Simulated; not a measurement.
Input and output of a self-consistent single point for Fe₂Si (I4/mmm, 3 atoms in the cell) (unnamed code).

Method: PBEsol, PAW files made with PBE (plane waves; the unnamed code).

```
Fe2Si
1.0
   -1.33414     1.33414     4.40849
    1.33414    -1.33414     4.40849
    1.33414     1.33414    -4.40849
Fe Si
2 1
Cartesian
  0.00000   0.00000   2.99451
  0.00000   0.00000   5.82247
  0.00000   0.00000   0.00000
```
Moments meant for the start (each program seeds them in its own way; μB, in the order of the atoms Fe Fe Si): 4.0 4.0 0.0.

Reference input (self-consistent single point, DFT, LDA (PW92), plane waves, PAW files made with PBE): kpoints.mp_grid.grid = 9 9 9; hamiltonian.xc = lda; hamiltonian.pseudopotentials = {kind: paw} (an earlier, softer set of the program's PAW files); magnetization.spin_polarized = true; scf.occupations.method = fermi_dirac; scf.occupations.width = 0.01 Ry. This run's input differs from it in these lines:

Unnamed-code input:
```diff
@@ -12,3 +12,3 @@
 hamiltonian:
-  xc: lda
+  xc: pbesol
   pseudopotentials: { paw: { folder: ./paw }, kind: paw }
```

Log, with long lists cut:

```
SCF iter   1: F=—  HF=-9522.441222 eV  |F-HF|=—  |Δ(HF+E_count)|=         —  Δρ=3.18e-1 (↑3.18e-1 ↓1.84e-1)  dr2=5.18e0  dr2_m=1.78e1  M=2.235 μB ∫|m|=2.485 μB  β_m=0.30  ethr=3.10e-3  ⟨swp⟩=5.3  Hψ=16113  notcnv=0
Mixer restart at iter 1: flushing history
all-band conjugate gradients solve this SCF's bands
preconditioner: auto → Kerker (q_TF=auto, 2.791 Å⁻¹)
spin=Collinear: Kerker preconditioning applied to the charge; magnetization (m = ρ↑ − ρ↓) channel mixes plain (no charge-response kernel on spin).
   [... lines left out ...]
SCF iter  10: F=—  HF=-9520.361310 eV  |F-HF|=—  |Δ(HF+E_count)|=   2.50e-8  Δρ=4.01e-6 (↑3.07e-6 ↓4.01e-6)  dr2=8.72e-10  dr2_m=3.16e-9  M=2.073 μB ∫|m|=2.318 μB  β_m=0.99  ethr=2.02e-9  ⟨swp⟩=2.2  Hψ=6379  notcnv=0  defer=214
SCF iter  11: F=-9520.361310 eV  HF=-9520.361310 eV  |F-HF|=9.55e-10  |Δ(HF+E_count)|=  1.47e-10  Δρ=1.10e-6 (↑1.10e-6 ↓7.36e-7)  dr2=1.03e-9  dr2_m=1.42e-11  M=2.073 μB ∫|m|=2.318 μB  ethr=2.42e-12  ⟨swp⟩=6.3  Hψ=15797  notcnv=0
SCF 1 converged in 11 iterations: F = -9520.361310 eV  dr2 = 1.03e-9
Magnetization: 2.0729 μB (19.0364 up, 16.9636 down)
Absolute magnetization: 2.3181 μB (∫|ρ↑−ρ↓|, with the PAW one-centre terms)
Spin contamination: 0.0286 ħ² per cell (⟨S²⟩ above its minimum at these occupations)
Per-site moments (μB) at R_I (Å): [(1.0818253292466649, 0.9725926546638988), (1.0818253292466635, 0.9725926546638988), (-0.04459997906422355, 0.9725926546638988)]
Free energy (F): -9520.361310 eV
Internal energy: -9520.193813 eV  (E = F + TS)
E sigma→0 (E₀):  -9520.277562 eV
Entropy (-TS):   -0.167497 eV (-55.832 meV/atom)
Fermi energy:    18.587320 eV
--- Forces (eV/Å), atoms counted from 1 ---
  atom   1  Fe    -0.00000000    -0.00000000    -0.08464087
  atom   2  Fe     0.00000000    -0.00000000     0.08464087
  atom   3  Si    -0.00000000     0.00000000     0.00000000
--- Stress (GPa, compression-positive) ---
       -1.554682      -0.000000       0.000000
       -0.000000      -1.554682       0.000000
        0.000000      -0.000000      -2.882264
  P = ⅓ Tr σ = -1.9972 GPa (-19.972 kbar)
  The stress holds the Pulay correction. Without it, at fixed plane waves, as pw.x and ABINIT print it: P = -2.1159 GPa
```

The run converged in 11 iterations. Against the reference run the pressure goes from -9.56 to -2.00 GPa, the largest force goes from 0.024 to 0.085 eV/Å and the size of the net moment goes from 0.62 to 0.69 μB/atom.

The starting cell comes from a database of computed structures (which also holds hypothetical and non-ambient phases and stackings), without a prior relaxation at this level. Its lattice was rescaled by a random factor within 2.5 % of one. The magnetic order is the one reached from the typed start; others were not searched systematically. The unnamed code's pressure includes its estimate of the finite-basis (Pulay) stress.
